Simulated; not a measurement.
Start of a relaxation of Ir3Nb (1 1 0) on silicon (1 1 0) (film strained to the substrate, faces as cut), prepared with a machine-learned potential:

```yaml
crystal:
  lattice:
    - [3.86787, 0.00000, 0.00961]
    - [3.86787, 5.47000, -0.08842]
    - [1.02296, 2.23523, 24.90561]
  atoms:
    - { symbol: Si, position: [0.19434, 0.41719, 0.10102] }
    - { symbol: Si, position: [0.44994, 0.66670, 0.09916] }
    - { symbol: Si, position: [0.52611, 0.83983, 0.01382] }
    - { symbol: Si, position: [0.07938, 0.29889, 0.02060] }
    - { symbol: Si, position: [0.22387, 0.36516, 0.25427] }
    - { symbol: Si, position: [0.47390, 0.61565, 0.25374] }
    - { symbol: Si, position: [0.21230, 0.89254, 0.17602] }
    - { symbol: Si, position: [0.46365, 0.13966, 0.17669] }
    - { symbol: Si, position: [0.23750, 0.31283, 0.40965] }
    - { symbol: Si, position: [0.48766, 0.56309, 0.40821] }
    - { symbol: Si, position: [0.23177, 0.83962, 0.33126] }
    - { symbol: Si, position: [0.48227, 0.08890, 0.33180] }
    - { symbol: Si, position: [0.26949, 0.21449, 0.57274] }
    - { symbol: Si, position: [0.48275, 0.50406, 0.55759] }
    - { symbol: Si, position: [0.23398, 0.79348, 0.48395] }
    - { symbol: Si, position: [0.48846, 0.03744, 0.48823] }
    - { symbol: Nb, position: [0.03325, 0.41771, 0.68715] }
    - { symbol: Ir, position: [0.53219, 0.91804, 0.69010] }
    - { symbol: Ir, position: [0.79865, 0.17024, 0.62827] }
    - { symbol: Ir, position: [0.28467, 0.67988, 0.63853] }
    - { symbol: Nb, position: [0.54095, 0.87817, 0.80284] }
    - { symbol: Ir, position: [0.04745, 0.37178, 0.80050] }
    - { symbol: Ir, position: [0.28991, 0.64376, 0.74885] }
    - { symbol: Ir, position: [0.79008, 0.14432, 0.74496] }
    - { symbol: Nb, position: [0.04622, 0.34510, 0.91430] }
    - { symbol: Ir, position: [0.56035, 0.82903, 0.91825] }
    - { symbol: Ir, position: [0.79336, 0.10993, 0.86303] }
    - { symbol: Ir, position: [0.29546, 0.60870, 0.86051] }
    - { symbol: Ir, position: [0.31522, 0.56782, 0.99147] }
    - { symbol: Ir, position: [0.79862, 0.07465, 0.98268] }
```

Computed with PBE (plane waves to 420 eV, PAW). No spin–orbit coupling; the runs are not spin-polarised. Its k-point mesh 10×6×1, Fermi–Dirac width 0.05 eV.

Held fixed: cell quantities a, b, gamma; free forces relaxed under 0.04 eV/Å.

Task: What does it relax into, and how much energy is released?

Result: The energy falls by 1.512 eV, and the end has space group P1.

```yaml
crystal:
  lattice:
    - [3.86783, -0.00043, -0.02025]
    - [3.86789, 5.47014, -0.07847]
    - [0.83008, 2.41905, 25.03379]
  atoms:
    - { symbol: Si, position: [0.19970, 0.37761, 0.10659] }
    - { symbol: Si, position: [0.45944, 0.62937, 0.10015] }
    - { symbol: Si, position: [0.53783, 0.80447, 0.01520] }
    - { symbol: Si, position: [0.21162, 0.27040, 0.01967] }
    - { symbol: Si, position: [0.23128, 0.31403, 0.25763] }
    - { symbol: Si, position: [0.48178, 0.56418, 0.25432] }
    - { symbol: Si, position: [0.21021, 0.84762, 0.17753] }
    - { symbol: Si, position: [0.46748, 0.09051, 0.18118] }
    - { symbol: Si, position: [0.26526, 0.25202, 0.41312] }
    - { symbol: Si, position: [0.51791, 0.50050, 0.40689] }
    - { symbol: Si, position: [0.24654, 0.78521, 0.33112] }
    - { symbol: Si, position: [0.49793, 0.03309, 0.33502] }
    - { symbol: Si, position: [0.46032, 0.02484, 0.59011] }
    - { symbol: Si, position: [0.45721, 0.53202, 0.56309] }
    - { symbol: Si, position: [0.26568, 0.74013, 0.47944] }
    - { symbol: Si, position: [0.52091, 0.98191, 0.49330] }
    - { symbol: Nb, position: [0.98642, 0.48039, 0.68902] }
    - { symbol: Ir, position: [0.48690, 0.97903, 0.69219] }
    - { symbol: Ir, position: [0.73523, 0.24197, 0.63232] }
    - { symbol: Ir, position: [0.21820, 0.75832, 0.63469] }
    - { symbol: Nb, position: [0.51004, 0.93635, 0.80104] }
    - { symbol: Ir, position: [0.01219, 0.43519, 0.80075] }
    - { symbol: Ir, position: [0.25073, 0.70509, 0.74639] }
    - { symbol: Ir, position: [0.74767, 0.20910, 0.74577] }
    - { symbol: Nb, position: [0.02693, 0.39412, 0.91049] }
    - { symbol: Ir, position: [0.53916, 0.89002, 0.91079] }
    - { symbol: Ir, position: [0.77423, 0.16358, 0.85754] }
    - { symbol: Ir, position: [0.27578, 0.66449, 0.85731] }
    - { symbol: Ir, position: [0.21858, 0.62121, 0.97540] }
    - { symbol: Ir, position: [0.85062, 0.12190, 0.97215] }
```
